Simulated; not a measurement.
Take ZrGe (space group Pnma, No. 62; a = 7.1024 Å, b = 3.9153 Å, c = 5.4094 Å; a cell from a computed database, its experimental status unchecked) as the base. Axes: x, y, z lie along a, b, c of the conventional cell.

Structures relaxed with r2SCAN, no SOC, earlier PAW set.

Base:

Simulated powder pattern, Mo Kα, λ = 0.71073 Å (kinematic, ideal powder, no thermal factors, no anomalous dispersion; the 8 strongest lines at most, above 2 %, up to 2θ = 40°):

| 2θ (°) | I/Imax (%) | hkl |
|---|---|---|
| 14.10 | 36 | (111) |
| 15.53 | 100 | (210) |
| 16.16 | 72 | (102) |
| 17.28 | 97 | (211) |
| 18.86 | 35 | (301) |
| 19.27 | 99 | (112) |
| 20.92 | 47 | (020) |
| 26.55 | 36 | (122) |

After one change:

Simulated powder pattern, Mo Kα, λ = 0.71073 Å (kinematic, ideal powder, no thermal factors, no anomalous dispersion; the 8 strongest lines at most, above 2 %, up to 2θ = 40°):

```
2θ (°)  I/Imax (%)
------  ----------
14.17           36
15.66           99
16.12           72
17.39           90
18.99           35
19.28          100
21.10           46
26.67           35
```

Which change produced these results?
A) uniaxial stress, 0.5 GPa compression along z
B) biaxial strain +1.46 %, plane normal [001], relaxed out of plane
C) biaxial strain −0.86 %, plane normal [001], relaxed out of plane
D) tensor shear ε_yz = +3.98 %

C, biaxial strain −0.86 %, plane normal [001], relaxed out of plane. Its volume per atom is 18.57 Å³ against 18.80 Å³, and its space group is Pnma (No. 62).

Stability under load was not tested beyond the relaxation. All final runs are without spin polarisation.
